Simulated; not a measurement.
## Worked example: self-consistent single point of AlB2 (P6mm, 3 atoms in the cell) in the unnamed code

Method of the run: PBEsol, PAW files made with PBE (plane waves; the unnamed code).

Input:

Unnamed-code input:
```yaml
# AlB2
crystal:
  lattice:
    - [1.50048500, -2.59891600, 0.00000000]
    - [1.50048500, 2.59891600, 0.00000000]
    - [0.00000000, 0.00000000, 3.25022000]
  atoms:
    - { symbol: Al, position: [0.00000000, 0.00000000, 0.01538400] }
    - { symbol: B, position: [0.33333300, 0.66666700, 0.50000000] }
    - { symbol: B, position: [0.66666700, 0.33333300, 0.50000000] }
basis:
  ecutwfc: 420.0
kpoints:
  mp_grid: { grid: [13, 13, 10] }
hamiltonian:
  xc: pbesol
  pseudopotentials: { paw: { folder: ./paw }, kind: paw }
scf:
  occupations: { method: gaussian, width: 0.1 }
output:
  forces: true
  eigenvalues: true
  stress: true
```

Output, abridged:

```
WARN the atoms were moved onto the symmetric positions of the space group found under crystal.symmetry.tolerance 1.0e-5 (fractional …
WARN dft: RAYON_NUM_THREADS=1 ignored (pool sized by the plan → 1); use --threads N
Pseudopotentials: kind: paw
Pseudopotential: Al, paw, valence charge 3
Pseudopotential: B, paw, valence charge 3
Crystal: 3 atoms, lattice volume = 25.349 Å³
Basis set: ecut = 420 eV, 491 PW (Γ), exchange–correlation on 48×48×48 points (8 copies of the dense FFT grid, shifted against one another)
Bands: 9, of which v1, the nominal top of the filled ones, is band 5 counted from 1 (4 counted from 0)
Symmetry: 12 space group operations
Space group: P6mm (ITA 183), of the structure as read, at distance tolerance 2.9e-5 Å
k-points: 126 of 1690 (time reversal used)
PAW frozen core: Al, regenerated for the run's functional, and the local potential with it
PAW frozen core: B, regenerated for the run's functional, and the local potential with it
Initial density: superposition of atomic densities (chi_scale 0.1, normalization cell, long waves kept (reshape's long-wave potential 0.00 eV rms))
Initial wavefunctions: pseudopotential atomic-orbital guess
Eigensolver: davidson
Functional: x = pbesol(κ = 0.804, μ = 0.12345679012345678), c = pbesol(β = 0.046)
SCF iter   1: F=—  HF=-831.372793 eV  |F-HF|=—  |Δ(HF+E_count)|=         —  Δρ=8.55e-2  dr2=3.27e0  ethr=3.10e-3  ⟨swp⟩=4.4  Hψ=7187  notcnv=0
all-band conjugate gradients solve this SCF's bands
preconditioner: auto → none
SCF iter   2: F=—  HF=-830.510055 eV  |F-HF|=—  |Δ(HF+E_count)|=   8.63e-1  Δρ=4.72e-2  dr2=1.03e0  ethr=3.10e-3  ⟨swp⟩=2.8  Hψ=3045  notcnv=0  defer=58
SCF iter   3: F=—  HF=-830.080531 eV  |F-HF|=—  |Δ(HF+E_count)|=   4.30e-1  Δρ=3.78e-3  dr2=2.78e-3  ethr=3.10e-3  ⟨swp⟩=2.8  Hψ=2307  notcnv=0  defer=59
SCF iter   4: F=—  HF=-830.079868 eV  |F-HF|=—  |Δ(HF+E_count)|=   6.64e-4  Δρ=5.64e-4  dr2=1.38e-4  ethr=3.09e-5  ⟨swp⟩=2.1  Hψ=2424  notcnv=0  defer=57
SCF iter   5: F=—  HF=-830.079816 eV  |F-HF|=—  |Δ(HF+E_count)|=   5.19e-5  Δρ=9.85e-5  dr2=4.54e-6  ethr=1.53e-6  ⟨swp⟩=2.5  Hψ=1524  notcnv=0  defer=57
SCF iter   6: F=—  HF=-830.079814 eV  |F-HF|=—  |Δ(HF+E_count)|=   2.15e-6  Δρ=1.50e-5  dr2=4.87e-8  ethr=1.11e-9  ⟨swp⟩=5.9  Hψ=6475  notcnv=0
SCF iter   7: F=-830.079814 eV  HF=-830.079814 eV  |F-HF|=1.36e-10  |Δ(HF+E_count)|=   8.23e-9  Δρ=3.22e-6  dr2=1.22e-9  ethr=5.41e-10  ⟨swp⟩=2.0  Hψ=3666  notcnv=0
SCF 1 converged in 7 iterations: F = -830.079814 eV  dr2 = 1.22e-9
SCF converged after 7 iterations
Free energy (F): -830.079814 eV
Harris-Foulkes:  -830.079814 eV  (|F-HF|=1.36e-10)
Internal energy: -830.076361 eV  (E = F + TS)
E sigma→0 (E₀):  -830.078087 eV
Entropy (-TS):   -0.003453 eV (-1.151 meV/atom)
Fermi energy:    11.877169 eV
--- Per-component energies (eV) ---
  E_band       = 44.323178
  E_kinetic    = 127.977976
  E_local      = -23.505798  (includes V_loc(G=0)·N_el)
  E_nonlocal   = 24.580258
  E_hartree    = 16.878029
  E_xc         = -105.321195
  E_vxc        = -109.921809  (∫ρ·V_xc dr)
  E_paw        = -606.690717  (= ΣΔE_a)
  E_vpaw       = -8.563630  (= ΣTr[D̂ρ^β])
  E_aug_tail   = 0.000010  (compensation charges beyond the density's cutoff)
  E_ewald      = -264.043486
  E_core_change = 0.048561  (= ΣΔE_core)
  E_smearing   = -0.003453  (= −TS)
  E_closure    = -0.000000  (closes the sum)
  Σ components = -830.079814   (vs F -830.079814, Δ=0.00e0)
--- Forces (eV/Å), atoms counted from 1 ---
  atom   1  Al     0.00000000    -0.00000000    -0.41024321
  atom   2  B      0.00000000     0.00000000     0.20512093
  atom   3  B      0.00000000    -0.00000000     0.20512093
  max |Σ_I F_I| component: 1.34e-6 eV/Å
--- Stress (GPa, compression-positive) ---
       -0.320256      -0.000000       0.000000
       -0.000000      -0.320256       0.000000
        0.000000       0.000000       2.251484
  P = ⅓ Tr σ = 0.5370 GPa (5.370 kbar)
  The stress holds the Pulay correction. Without it, at fixed plane waves, as pw.x and ABINIT print it: P = 0.3973 GPa
--- Band table (eV; the first three rows and the last of 126) ---
  k-point 0: bands = ["-3.9898", "6.7094", "10.2198", "10.2198", "11.2850", "15.1736", "15.1736", "18.7905", "20.9503"]
  k-point 1: bands = ["-3.8732", "5.7757", "10.2767", "10.2767", "12.4428", "15.2541", "15.2541", "18.7301", "21.0508"]
  k-point 2: bands = ["-3.5289", "4.1035", "10.4321", "10.4321", "14.7773", "15.4830", "15.4830", "18.5831", "21.3086"]
  k-point 125: bands = ["2.7670", "3.8833", "4.0655", "5.9857", "7.1698", "10.4462", "20.4535", "22.3936", "23.7993"]
```

The run converged in 7 iterations.

The starting cell has typed, rounded lattice constants, without a prior relaxation at this level. Its lattice was rescaled by up to half a per cent. One atom was moved a little off its site on purpose. The unnamed code's pressure includes its estimate of the finite-basis (Pulay) stress.
